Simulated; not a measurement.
## Step by step: energy of one form of N over another

This concerns the energy of one form of N over another. The value is E(A) − E(B), in meV per atom.

A: N (P6₃/mmc), 4 atoms in the cell; this is a cell whose start was taken from, or built on, an entry of a structure database, and that this text hasn't matched to a measured one. Its N₂ molecules all stand along c, whereas in the measured β phase, which has the same space group, their orientations are disordered.
```yaml
crystal:
  lattice:
    - [3.81693, 0.00000, 0.00000]
    - [-1.90846, 3.30556, 0.00000]
    - [0.00000, 0.00000, 7.41046]
  atoms:
    - { symbol: N, position: [0.33333, 0.66667, 0.32436] }
    - { symbol: N, position: [0.66667, 0.33333, 0.67564] }
    - { symbol: N, position: [0.66667, 0.33333, 0.82436] }
    - { symbol: N, position: [0.33333, 0.66667, 0.17564] }
```

B: N (Pa-3), 8 atoms in the cell.
```
N
1.0
    5.63819     0.00000     0.00000
    0.00000     5.63819     0.00000
    0.00000     0.00000     5.63819
N
8
Direct
  0.05639   0.05639   0.05639
  0.94361   0.94361   0.94361
  0.44361   0.94361   0.55639
  0.55639   0.05639   0.44361
  0.55639   0.44361   0.94361
  0.44361   0.55639   0.05639
  0.94361   0.55639   0.44361
  0.05639   0.44361   0.55639
```

The program with PAW potentials; structures come from PBE+D3(BJ) relaxations, nuclei static, no net charge. The program runs with its default PAW set. Other levels take these structures. The lattices are those relaxed with PBE+D3(BJ), so at other levels the solids can be strained. A dispersion term (D3(BJ), or D4 for r2SCAN) was computed beside these levels and is taken off wherever the name lacks it.

Total energies of the cells in eV, at zero smearing width. They compare only within one column; the weights balance every element.

```csv
cell,atoms,weight,r2SCAN
A: N (P6₃/mmc),4,+2,-1539.26093
B: N (Pa-3),8,−1,-3078.59697
```

r2SCAN: 2 × (-1539.26093) − (-3078.59697) = 0.075 eV; dividing by 8 atoms gives 9 meV/atom.

What follows from the r2SCAN value: Against the thermal energy at 300 K, k_BT = 25.9 meV, the difference of 9.4 meV per atom is 0.36 k_BT. This only sets a scale: both forms are crystals of N₂ molecules, and at ambient pressure solid nitrogen melts far below 300 K.
